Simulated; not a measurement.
A working input for InFeNi (P-6m2, 3 atoms in the cell) (DFT, PBEsol, plane waves, default PAW files made with PBE):

Input:
```yaml
crystal:
  lattice:
    - [4.32727000, 0.00000000, 0.00000000]
    - [-2.16363500, 3.74752500, 0.00000000]
    - [0.00000000, 0.00000000, 2.83703700]
  atoms:
    - { symbol: In, position_ang: [2.16363716, 1.24917375, 0.00000000] }
    - { symbol: Fe, position_ang: [-0.00000216, 2.49835125, 1.41851850], spin: 4.0 }
    - { symbol: Ni, position_ang: [0.00000000, 0.00000000, 1.41851850], spin: 2.0 }
basis:
  ecutwfc: 420.0
kpoints:
  mp_grid: { grid: [9, 9, 12] }
hamiltonian:
  xc: pbesol
  pseudopotentials: { kind: paw }
magnetization:
  spin_polarized: true
scf:
  occupations: { method: gaussian, width: 0.2 }
output:
  forces: true
  eigenvalues: true
  stress: true
```

The run converged in 12 iterations: free energy E − TS (on the zero of these files) -15778.5445 eV; Fermi level (on the code's own zero) 14.82 eV; pressure -10.56 GPa; size of the cell's spin moment 3.22 μB. Each of these slips is then made, one at a time:

(1)
```diff
+  max_iter: 40
+  convergence: { dr2_threshold: 1.0e-22 eV }
```

(2)
```diff
-  mp_grid: { grid: [9, 9, 12] }
+  mp_grid: { grid: [1, 1, 1] }
```

Task: Predict the outcome of each change.

Result: 
(1) A threshold far tighter than needed, beside a limit on iterations. The run was reported as unconverged after 40 iterations, although its last residual had just fallen below the threshold. The energy had settled long before, so the failure comes from the needlessly tight threshold and the iteration limit, not from an unsettled density.
```
did not converge after 40 iterations: dr2 = 8.13e-23 (threshold 1.00e-22), under the density mixer `msr1`, which `scf.mixing.algorithm: auto` chose by the deck's other keys (a typed `msr1` with `scf.mixing.negative_modes: turned` turns such directions too, except where a hybrid's exchange operator stays frozen); raise `scf.max_iter`, which need not [...]
```

(2) A single k-point for a small metallic cell. The run converged in 13 iterations without an error; against the sound input the free energy goes down by 506 meV/atom, the pressure goes from -10.56 to -31.60 GPa and the size of the net moment goes from 1.07 to 0.34 μB/atom.

The starting cell comes from a database of computed structures (which also holds hypothetical and non-ambient phases and stackings), without a prior relaxation at this level. Its lattice was rescaled by a random factor within 2.5 % of one. The magnetic order is the one reached from the typed start; others were not searched systematically. In the base run, with a pressure of about -11 GPa the cell is away from its equilibrium volume at this level. The program's pressure includes its estimate of the finite-basis (Pulay) stress.

Left out of this page: 2 runs of the series outside the window shown, repeating another row's setting, or not comparable; 2 runs of the series stopped by limits of time or memory; 1 run of the series held back from this collection.
